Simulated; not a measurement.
MgO (rock salt), cell Mg32O32, started from the crystal [in the run: it stayed crystalline; mean temperature 2351 K (target 2320 K); under uneven stress (diagonal components 0.9 GPa apart)]; MD at a mean temperature of 2351 K and a mean pressure of 2.4 GPa, 1.3 ps sampled (in preparation the cell's shape was held), k-points: Γ only, no spin polarisation or spin-orbit coupling.

Prepared at the same level. The cell wasn't fully relaxed to the target pressure: the run's mean is 2.4 GPa. On the run's last frame a denser k-mesh moved the forces by 0.008 eV/Å rms, the static pressure by 0.03 GPa and the free energy by -7 meV/atom, which is about how far such values are converged. Warnings of the run: stress scf threshold loose, symmetry auto disabled.

**Question.** What first peak of g(O-O); coordination of Mg (bonds up to Mg-O 3.02 Å); density does r2SCAN give?

**Answer.** 
The first peak of g(O-O) is 3.03 Å, height 4.1. The coordination of Mg (bonds up to Mg-O 3.02 Å) is 6.00 (6-fold 99 %) and the density comes out as 3.28 g/cm³.
